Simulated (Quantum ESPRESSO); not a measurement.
Worked example: zone-centre phonon calculation of F2 (C2/c, 4 atoms in the cell) in Quantum ESPRESSO.

Level of theory: LDA (PZ), GBRV 1.5 ultrasoft (LDA) pseudopotentials (plane waves; Quantum ESPRESSO).

```
CELL_PARAMETERS angstrom
      2.56910    -1.59194     0.00000
      2.56910     1.59194     0.00000
     -0.56492     0.00000     6.63070
ATOMIC_POSITIONS crystal
  F  0.59583 0.91533 0.59796
  F  0.40417 0.08467 0.40204
  F  0.08467 0.40417 0.90204
  F  0.91533 0.59583 0.09796
```

Reference input (self-consistent single point, DFT, LDA (PZ), plane waves, GBRV 1.5 ultrasoft (LDA) pseudopotentials): ecutwfc = 40 Ry; ecutrho = 200 Ry; occupations = smearing; smearing = fermi-dirac; degauss = 0.000734986 Ry; potentials = {F: f_lda_v1.4.uspp.F.UPF}; K_POINTS = automatic 7 7 2 0 0 0; conv_thr = 1e-09 Ry. This run's input differs from it in these lines:

```diff
@@ -13,7 +13,6 @@
   ntyp = 1
-  ecutwfc = 40
-  ecutrho = 200
-  occupations = 'smearing'
-  smearing = 'fermi-dirac'
-  degauss = 0.000734986
+  ecutwfc = 34
+  ecutrho = 170
+  occupations = 'fixed'
+  nbnd = 22
 /
```

Step 2 (ph.x):

```fortran
phonons at the zone centre
&inputph
  prefix = 'run'
  outdir = './out'
  tr2_ph = 1.0d-14
  fildyn = 'dyn.G'
  epsil = .true.
/
0.0 0.0 0.0
```

Step 3 (dynmat.x):

```fortran
&input
  fildyn = 'dyn.G'
  asr = 'simple'
/
```

Output, abridged:

Output of step 1:

```
     Self-consistent Calculation

     iteration #  1     ecut=    34.00 Ry     beta= 0.70

     Threshold (ethr) on eigenvalues was too large:
     Diagonalizing with lowered threshold

     total energy              =    -193.51193869 Ry
     estimated scf accuracy    <       0.25909013 Ry

     iteration #  2     ecut=    34.00 Ry     beta= 0.70

     total energy              =    -193.52626733 Ry
     estimated scf accuracy    <       0.01454550 Ry

     iteration #  3     ecut=    34.00 Ry     beta= 0.70

     total energy              =    -193.52725831 Ry
     estimated scf accuracy    <       0.00104193 Ry

   [... 2 blocks of this kind left out ...]

     iteration #  6     ecut=    34.00 Ry     beta= 0.70

     total energy              =    -193.52750242 Ry
     estimated scf accuracy    <       0.00000003 Ry

     iteration #  7     ecut=    34.00 Ry     beta= 0.70
     End of self-consistent calculation

     highest occupied, lowest unoccupied level (ev):    -2.8719   -0.4211

!    total energy              =    -193.52750243 Ry
     estimated scf accuracy    <          2.0E-10 Ry

     convergence has been achieved in   7 iterations

     Forces acting on atoms (cartesian axes, Ry/au):

     atom    1 type  1   force =     0.00062686    0.01028995   -0.02120258
     atom    2 type  1   force =    -0.00062686   -0.01028995    0.02120258
     atom    3 type  1   force =    -0.00062686    0.01028995    0.02120258
     atom    4 type  1   force =     0.00062686   -0.01028995   -0.02120258

     Total force =     0.047152     Total SCF correction =     0.000079

          total   stress  (Ry/bohr**3)                   (kbar)     P=      -94.04
  -0.00052651   0.00000000   0.00001643          -77.45        0.00        2.42
   0.00000000  -0.00059971   0.00000000            0.00      -88.22        0.00
   0.00001643   0.00000000  -0.00079162            2.42        0.00     -116.45

   JOB DONE.
```

Output of step 2:

```
     Reading xml data from directory:

     ./out/run.save/

     G-vector sticks info
     --------------------
     sticks:   dense  smooth     PW     G-vecs:    dense   smooth      PW
     Sum         393     321    105                13697     9795    1903

     Reading collected, re-writing distributed wavefunctions in ./out/

     Number and degeneracy of irreps per q-point
       N         xq(1)         xq(2)         xq(3)   N irreps
       1   0.000000000   0.000000000   0.000000000      12
     No degeneracy

     Calculation of q =    0.0000000   0.0000000   0.0000000

     phonons at the zone centre

     bravais-lattice index     =            0
     lattice parameter (alat)  =       5.7114  a.u.
     unit-cell volume          =     366.0119 (a.u.)^3
   [... lines left out ...]
     Representation     4      1 modes -  To be done

     Representation     5      1 modes -  To be done

     Representation     6      1 modes -  To be done

     Representation     7      1 modes -  To be done

     Representation     8      1 modes -  To be done

     Representation     9      1 modes -  To be done

     Representation    10      1 modes -  To be done

     Representation    11      1 modes -  To be done

     Representation    12      1 modes -  To be done

     Alpha used in Ewald sum =   1.6000
     Electric Fields Calculation

      iter #   1   av.it.:   6.0
      thresh= 1.000E-02 alpha_mix =  0.700 |ddv_scf|^2 =  2.235E-06

      iter #   2   av.it.:  10.1
      thresh= 1.495E-04 alpha_mix =  0.700 |ddv_scf|^2 =  9.873E-06

   [... 6 blocks of this kind left out ...]

      iter #   9   av.it.:   9.3
      thresh= 1.815E-08 alpha_mix =  0.700 |ddv_scf|^2 =  6.511E-15

     End of electric fields calculation
          Dielectric constant in cartesian axis

          (       1.617367859       0.000000000      -0.079811104 )
          (       0.000000000       1.911552750      -0.000000000 )
          (      -0.079746694       0.000000000       2.894951523 )

          Effective charges (d Force / dE) in cartesian axis without acoustic sum rule applied (asr)

           atom    1  F     Mean Z*:        0.03377
      Ex  (        0.03878        0.01424        0.00081 )
      Ey  (        0.01353        0.03593       -0.08693 )
      Ez  (        0.00053       -0.13543        0.02660 )
           atom    2  F     Mean Z*:        0.03377
      Ex  (        0.03878        0.01424        0.00081 )
      Ey  (        0.01353        0.03593       -0.08693 )
      Ez  (        0.00053       -0.13543        0.02660 )
           atom    3  F     Mean Z*:        0.03377
   [... lines left out ...]
     freq (   5-   5) =         31.8  [cm-1]   --> A_u             I
     freq (   6-   6) =         62.5  [cm-1]   --> A_u             I
     freq (   7-   7) =        137.1  [cm-1]   --> B_g             R
     freq (   8-   8) =        144.4  [cm-1]   --> A_g             R
     freq (   9-   9) =        155.0  [cm-1]   --> A_g             R
     freq (  10-  10) =        193.3  [cm-1]   --> B_g             R
     freq (  11-  11) =        931.6  [cm-1]   --> A_g             R
     freq (  12-  12) =        941.9  [cm-1]   --> B_g             R
   JOB DONE.
```

Output of step 3:

```
     diagonalizing the dynamical matrix ...

 q =      0.00000000     0.00000000     0.00000000
 **************************************************************************
     freq (    1) =      -0.038365 [THz] =      -1.279732 [cm-1]
 (  0.109880   0.000000     0.058809   0.000000     0.484219   0.000000   )
 (  0.109880   0.000000     0.058809   0.000000     0.484219   0.000000   )
 (  0.109880   0.000000    -0.058809   0.000000     0.484219   0.000000   )
 (  0.109880   0.000000    -0.058809   0.000000     0.484219   0.000000   )
     freq (    2) =      -0.006621 [THz] =      -0.220866 [cm-1]
 (  0.000144   0.000000    -0.499997   0.000000     0.001776   0.000000   )
 (  0.000144   0.000000    -0.499997   0.000000     0.001776   0.000000   )
   [... lines left out ...]
 (  0.017428  -0.000000    -0.205141   0.000000    -0.455646   0.000000   )
     freq (   12) =      28.236667 [THz] =     941.873842 [cm-1]
 (  0.018477   0.000000     0.195281   0.000000    -0.459917   0.000000   )
 ( -0.018477   0.000000    -0.195281   0.000000     0.459917   0.000000   )
 (  0.018477   0.000000    -0.195281   0.000000    -0.459917   0.000000   )
 ( -0.018477   0.000000     0.195281   0.000000     0.459917   0.000000   )
 **************************************************************************
```

The run converged in 7 iterations. 

Summary of the result:
- Free energy E − TS: -2633.0758 eV
- Top of the valence band (on the code's own zero): -2.87 eV
- Gap on the k-point mesh: 2.45 eV
- Pressure: -9.40 GPa (not converged with the cutoff: the reference input at 40 Ry gives -4.15 GPa for the same cell)
- Largest force (vector length): 0.606 eV/Å
- Zone-centre frequencies (cm⁻¹; negative means imaginary; the first three are the acoustic modes, zero but for numerical noise): -1, 0, 0, 11, 35, 63, 138, 145, 155, 194, 932, 942. They belong to this unrelaxed geometry, whose large forces shift the librations and F–F stretches from their values in the relaxed crystal. The mode at 11 is uncertain: before the acoustic sum rule, the acoustic modes themselves miss zero by up to 14 cm⁻¹ (imaginary)
- ε∞ at this k-point mesh, which may be far from converged in small-gap cells (xx, yy, zz): 1.62, 1.91, 2.89
- Born charges at this mesh, after the acoustic sum rule (mean of the diagonal, e): F 0.00, F 0.00, F 0.00, F 0.00

The starting cell comes from a database of computed structures (which also holds hypothetical and non-ambient phases and stackings), without a prior relaxation at this level. Its lattice was rescaled by up to half a per cent.
